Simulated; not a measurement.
Structures of equal composition on the (100) surface of germanium: 1 pair of surface atoms bonded, Sn on one of 2 atoms of the third shell, Cl on every dangling bond; 1 pair of surface atoms bonded, Sn on one of 2 surface atoms, Cl on every dangling bond; 1 pair of surface atoms bonded, Sn on one of 2 atoms under the surface, Cl on every dangling bond. The slabs share one bottom face, and each structure is named by its start. These are constructed structures in small cells; real faces may alloy, dewet or reconstruct in larger ones, and not all known structures of the face are among them. Slabs of about 17 Å with all that they carry, Fermi-Dirac smearing of 0.025 eV. Bottom of the slabs: built like the top, H on every dangling bond, free. Relaxed from the named starts with such symmetry as they have, on meshes of like density; energies extrapolated to zero smearing; no spin-orbit coupling, no U. Spin-polarised runs, if any, are marked in brackets, and their order is one that fits the cell; the others ran without spin. Where a second, spin-polarised start was run, the lower counts.

These are PBE (plane waves to 420 eV, PAW) values and carry that method's errors.

Put the candidates in order of energy per 1x1 cell, lowest first, for PBE.

1 pair of surface atoms bonded, Sn on one of 2 surface atoms, Cl on every dangling bond (0.000 eV), 1 pair of surface atoms bonded, Sn on one of 2 atoms of the third shell, Cl on every dangling bond (0.014 eV), 1 pair of surface atoms bonded, Sn on one of 2 atoms under the surface, Cl on every dangling bond (0.074 eV (like top atoms buckled by 0.5 Å))
